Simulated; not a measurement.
A set of related cells and their work function (top / bottom face where they differ).

Cell A: a slab of Co (hcp, P6₃/mmc) cut along (0001), 7 atoms, hexagonal cell of 2.49 Å (5.4 Å²), symmetry P-6m2 within 0.02 Å, 12.0 Å thick under 16 Å of vacuum, in-plane vectors held at the crystal's; planes from bottom to top: Co × 7; all atoms within 0.5 Å of the crystal's sites, in a cell too small to show a reconstruction; spin state with PBE: parallel moments, net moment 11.5 μB a cell, k-point mesh 21×21×1.
```
CELL_PARAMETERS angstrom
      2.49334     0.00000     0.00000
      1.24667     2.15930     0.00000
      0.00000     0.00000    28.08363
ATOMIC_POSITIONS crystal
  Co 0.00000 0.00000 0.28591
  Co 0.66667 0.66667 0.35569
  Co 0.00000 0.00000 0.42839
  Co 0.66667 0.66667 0.50000
  Co 0.00000 0.00000 0.57161
  Co 0.66667 0.66667 0.64431
  Co 0.00000 0.00000 0.71409
```

Cell B: a slab of Co (hcp, P6₃/mmc) cut along (0001), 9 atoms, hexagonal cell of 2.49 Å (5.4 Å²), symmetry P-6m2 within 0.02 Å, 13.9 Å thick under 16 Å of vacuum, in-plane vectors held at the crystal's; planes from bottom to top: H | Co × 7 | H; added, foreign or displaced atoms, above the top plane and below the bottom plane: two times H bound to 3 Co at 1.70 Å; spin state with PBE: parallel moments, net moment 10.6 μB a cell, k-point mesh 21×21×1.
```
Co7H2
1.0
    2.49334     0.00000     0.00000
    1.24667     2.15930     0.00000
    0.00000     0.00000    29.44013
Co H
7 2
Direct
  0.00000   0.00000   0.29491
  0.66667   0.66667   0.36292
  0.00000   0.00000   0.43149
  0.66667   0.66667   0.50000
  0.00000   0.00000   0.56851
  0.66667   0.66667   0.63708
  0.00000   0.00000   0.70509
  0.33333   0.33333   0.73573
  0.33333   0.33333   0.26427
```

Computed with an electronic-structure code (plane waves, PAW), its PAW set soft_1, cutoff 420 eV. The structures are at rest with PBE, within the held lattices. Neutral cells; Fermi-Dirac smearing of at most 0.10 eV in the solids, energies taken to zero width. The structures are the rest points that the relaxations reached, not proven lowest. Spin states are those reached from the starting moments, not proven ground states. No correction for cell size. A dispersion term ran beside these levels; it doesn't touch the electrons. Vacuum level less Fermi level; the slabs are metallic.

**Question.** Predict the work function (top / bottom face where they differ) (eV) of each cell with PBE.

**Answer.** 
```tsv
system	PBE
A	4.96
B	4.86
```

With PBE the top face's value of A exceeds that of B by 0.1 eV.

The program is a first-principles code.
